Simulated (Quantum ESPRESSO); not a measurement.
Input and output of a self-consistent single point for TiTc (P4mm, 2 atoms in the cell) (Quantum ESPRESSO).

Method of the run: PBEsol, GBRV 1.5 ultrasoft (PBESOL) pseudopotentials (plane waves; Quantum ESPRESSO).

```yaml
crystal:
  lattice:
    - [3.10375, 0.00000, 0.00000]
    - [0.00000, 3.10375, 0.00000]
    - [0.00000, 0.00000, 3.10375]
  atoms:
    - { symbol: Ti, position: [0.50000, 0.50000, 0.51611] }
    - { symbol: Tc, position: [0.00000, 0.00000, 0.00000] }
```

Reference input (self-consistent single point, DFT, PBEsol, plane waves, GBRV 1.5 ultrasoft (PBESOL) pseudopotentials): ecutwfc = 50 Ry; ecutrho = 400 Ry; occupations = smearing; smearing = fd; degauss = 0.0073499 Ry; potentials = {Ti: ti_pbesol_v1.4.uspp.F.UPF, Tc: tc_pbesol_v1.uspp.F.UPF}; K_POINTS = automatic 7 7 7 0 0 0; conv_thr = 1e-09 Ry; mixing_beta = 0.3. This run's input differs from it in these lines:

```diff
@@ -14,5 +14,3 @@
   ecutrho = 400,
-  occupations = 'smearing',
-  smearing = 'fd',
-  degauss = 0.0073499,
+  occupations = 'tetrahedra_opt',
 /
@@ -29,3 +27,3 @@
 K_POINTS automatic
-7 7 7  0 0 0
+16 16 16  0 0 0
 CELL_PARAMETERS angstrom
```

Log, with long lists cut:

```
     Self-consistent Calculation

     iteration #  1     ecut=    50.00 Ry     beta= 0.30

     negative rho (up, down):  1.374E-01 0.000E+00

     total energy              =    -292.71247205 Ry
     estimated scf accuracy    <       3.72092755 Ry

     iteration #  2     ecut=    50.00 Ry     beta= 0.30

     negative rho (up, down):  1.345E-01 0.000E+00

     total energy              =    -293.25733893 Ry
     estimated scf accuracy    <       1.83063738 Ry

     iteration #  3     ecut=    50.00 Ry     beta= 0.30

     negative rho (up, down):  1.326E-01 0.000E+00

     total energy              =    -293.30921779 Ry
     estimated scf accuracy    <       0.17842490 Ry

   [... 10 blocks of this kind left out ...]

     iteration # 14     ecut=    50.00 Ry     beta= 0.30

     negative rho (up, down):  1.312E-01 0.000E+00

     total energy              =    -293.39935673 Ry
     estimated scf accuracy    <       0.00000003 Ry

     iteration # 15     ecut=    50.00 Ry     beta= 0.30

     negative rho (up, down):  1.312E-01 0.000E+00
     End of self-consistent calculation

     Number of k-points >= 100: set verbosity='high' to print the bands.

     the Fermi energy is    18.1807 ev

!    total energy              =    -293.39935673 Ry
     estimated scf accuracy    <          2.5E-10 Ry

     convergence has been achieved in  15 iterations

     negative rho (up, down):  1.312E-01 0.000E+00

     Forces acting on atoms (cartesian axes, Ry/au):

     atom    1 type  1   force =     0.00000000    0.00000000   -0.01487975
     atom    2 type  2   force =     0.00000000    0.00000000    0.01487975

     Total force =     0.021043     Total SCF correction =     0.000007

     negative rho (up, down):  1.312E-01 0.000E+00
          total   stress  (Ry/bohr**3)                   (kbar)     P=      -71.83
  -0.00048333   0.00000000   0.00000000          -71.10        0.00        0.00
   0.00000000  -0.00048333   0.00000000            0.00      -71.10        0.00
   0.00000000   0.00000000  -0.00049820            0.00        0.00      -73.29

   JOB DONE.
```

The run converged in 15 iterations. Against the reference run the free energy goes up by 15.2 meV/atom, the pressure hardly changes (-7.15 to -7.18 GPa) and the largest force goes from 0.368 to 0.383 eV/Å. The rise in energy comes mainly from the Fermi–Dirac smearing: its entropy term (-TS) lowers the reference's free energy and is absent with tetrahedra. It is not a measure of the k-mesh error.

The starting cell comes from a database of computed structures (which also holds hypothetical and non-ambient phases and stackings), without a prior relaxation at this level. Its lattice was rescaled by up to half a per cent. One atom was moved a little off its site on purpose. Spin polarisation is off. With a pressure of about -7 GPa the cell is away from its equilibrium volume at this level.

Cost on one core of a shared machine: roughly 4 min.
